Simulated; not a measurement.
Carrier properties of LiF under load (space group Fm-3m)

Data:

```
LiF
1.0
    0.00000     2.04164     2.04164
    2.04164     0.00000     2.04164
    2.04164     2.04164     0.00000
Li F
1 1
Direct
  0.00000   0.00000   0.00000
  0.50000   0.50000   0.50000
```

Level of theory: PBE, rigid bands (plane waves, PAW, scalar-relativistic). Condition of this run: hydrostatic pressure of -3.6 GPa (compression positive) (the target of the relaxation). How the cell was made: cell and atoms relaxed with PBEsol, then loaded as said.

- band gap: 8.73 eV
- electron conductivity mass (300 K, dilute): 0.87 mₑ
- hole conductivity mass (300 K, dilute): 3.7 mₑ
- effective density of states N_c (300 K): 2.1e19 cm⁻³
- effective density of states N_v (300 K): 2.4e21 cm⁻³
- density-of-states mass, electrons: 0.88 mₑ
- density-of-states mass, holes: 21 mₑ
- Seebeck coefficient, n-type 1e19 cm⁻³, 300 K: -280 μV/K
- best n-type power factor at 300 K for τ = 10 fs (best axis; densities from 1e16 to 1e21 cm⁻³ tried, whether or not they can be reached): 3.8 μW/(cm·K²) at 1e20 cm⁻³
- Seebeck coefficient, p-type 1e19 cm⁻³, 300 K: 658 μV/K

Rigid bands; masses and Seebeck coefficients take one relaxation time τ for all states and one kind of carrier; polarons and phonon drag are left out. Spin-orbit coupling is left out. Geometry: cell and atoms relaxed with PBEsol.
